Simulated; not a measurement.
SrO under load (space group I4/mmm), PBE, rigid bands. Condition of this run: uniaxial stress along [001] of 5.4 GPa (compression positive) (the target of the relaxation). Band gap 3.12 eV, N_c = 1.14e19 cm⁻³ and N_v = 1.23e20 cm⁻³ at 300 K, conductivity masses along z (a = (0.00, 2.58, 2.49) Å; b = (2.58, 0.00, 2.49) Å; c = (2.58, 2.58, 0.00) Å) of 1.18 mₑ (electrons) and 0.396 mₑ (holes). Take k_BT = 0.02585 eV.

### Question
What thermal injection velocity √(2k_BT/πm) limits a ballistic channel along the direction named?

### Answer
4.95e6 cm/s for electrons and 8.55e6 cm/s for holes, a ratio of √(m_h/m_e) = 0.579, for dilute carriers.

### Question
A film of it is 3 nm thick, with its normal along the direction named. Estimate the confinement energies in an infinite well.

### Answer
ħ²π²/(2m t²) = 0.376 eV·nm²/(m/mₑ × t²) gives 35.4 meV for electrons and 106 meV for holes, so the gap would widen to about 3.26 eV. Finite barriers and nonparabolic bands lower this, and with several valleys or bands the heaviest mass along the normal sets the lowest level, not this average.

### Question
Find the intrinsic carrier density and the intrinsic Fermi level.

### Answer
n_i = √(N_c N_v) exp(−E_g/2k_BT) = 3.74e19 × exp(−60.34) = 2.3e-7 cm⁻³. The level lies (k_BT/2) ln(N_v/N_c) = 31 meV from mid-gap (positive towards the conduction band). Each 0.1 eV added to the gap lowers n_i by a factor of 6.9.

Rigid bands with the computed gap; masses take one relaxation time for all states. Spin-orbit coupling is left out; where it splits the top of the valence band, N_v and the p-type Seebeck coefficient come out somewhat high without it. Geometry: cell and atoms relaxed with PBEsol.
